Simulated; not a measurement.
Abridged unnamed-code output:

```
Pseudopotential: Se, paw, valence charge 16
Pseudopotential: Sn, paw, valence charge 14
Crystal: 6 atoms, lattice volume = 163.778 Å³
Basis set: ecut = 420 eV, 3237 PW (Γ), exchange–correlation on 54×54×180 points (8 copies of the dense FFT grid, shifted against one another)
Bands: 56, of which v1, the nominal top of the filled ones, is band 46 counted from 1 (45 counted from 0)
Symmetry: 24 space group operations
k-points: 14 of 72
Functional: x = pbe(κ = 0.804, μ = 0.2195149727645171), c = pbe(β = 0.06672455060314922), warm-up for x = pbe(κ = 0.804, μ = 0.2195149727645171) + 0.25 (exact …
SCF iter   1: F=—  HF=-33926.474744 eV  |F-HF|=—  |Δ(HF+E_count)|=         —  Δρ=1.41e-3  dr2=2.28e-3  ethr=1.77e-3  ⟨swp⟩=7.6  Hψ=3045  notcnv=0
SCF iter   2: F=—  HF=-33926.476865 eV  |F-HF|=—  |Δ(HF+E_count)|=   2.12e-3  Δρ=7.24e-4  dr2=7.40e-4  ethr=2.48e-6  ⟨swp⟩=4.5  Hψ=2897  notcnv=0  defer=3
SCF 1 stopped early in 4 iterations: F = -33926.477177 eV  dr2 = 1.23e-5
Crystal: 6 atoms, lattice volume = 163.778 Å³
Functional: x = pbe(κ = 0.804, μ = 0.2195149727645171) + 0.25 (exact − pbe) at short range (hse, ω = 0.20786987370883472 Å⁻¹), c = pbe(β = 0.06672455060314922); HSE06 as pw.x's `hse` composes it (authors' and Libxc's form: `xc: wpbeh`)
SCF iter   1: F=—  HF=-33940.816394 eV  |F-HF|=—  |Δ(HF+E_count)|=         —  Δρ=5.59e-3  dr2=4.58e-2  ethr=1.33e-7  ⟨swp⟩=10.3  Hψ=4360  notcnv=0
SCF iter   2: F=—  HF=-33940.793568 eV  |F-HF|=—  |Δ(HF+E_count)|=   2.28e-2  Δρ=2.95e-3  dr2=2.05e-2  ethr=1.33e-7  ⟨swp⟩=5.0  Hψ=3313  notcnv=0
SCF 2 stopped early in 7 iterations: F = -33940.812790 eV  dr2 = 2.73e-6
Crystal: 6 atoms, lattice volume = 163.778 Å³
SCF iter   1: F=—  HF=-33940.813130 eV  |F-HF|=—  |Δ(HF+E_count)|=         —  Δρ=4.38e-5  dr2=2.06e-6  ethr=1.62e-6  ⟨swp⟩=2.5  Hψ=1580  notcnv=0
SCF iter   2: F=—  HF=-33940.813135 eV  |F-HF|=—  |Δ(HF+E_count)|=   4.97e-6  Δρ=2.63e-5  dr2=7.60e-7  ethr=2.06e-9  ⟨swp⟩=4.0  Hψ=2849  notcnv=0
SCF 3 converged in 4 iterations: F = -33940.813137 eV  dr2 = 5.74e-8
Free energy (F): -33940.813137 eV
Internal energy: -33940.813137 eV  (E = F + TS)
E sigma→0 (E₀):  -33940.813137 eV
Fermi energy:    7.375471 eV
```

Question: What was computed, and what are the main results?

Answer: SnSe2, 6 atoms in the cell, with the unnamed code, HSE06, PAW, cutoff 420 eV, no spin-orbit coupling. The last SCF converged to F = -33940.813137 eV, or -5656.8022 eV per atom. The total energy compares only with runs of the same code, potentials and settings.

Single points use the geometry relaxed with PBEsol-D3(BJ). HSE06 was sampled on its mesh, a few special points and the semilocal edge points, so its gap is an upper bound. No phonon test of stability was made. The cell was made from SnSe2 in the CdI2 type structure (space group P-3m1, No. 164; layered, stacked along the Cartesian z axis) by this change: the layers are restacked (two layers a cell, second turned by 180° and not shifted, start P6_3/mmc; a/√3 is a third of the long diagonal of a hexagonal layer's cell, and shifts in brackets are in units of the in-plane vectors) and relaxed.
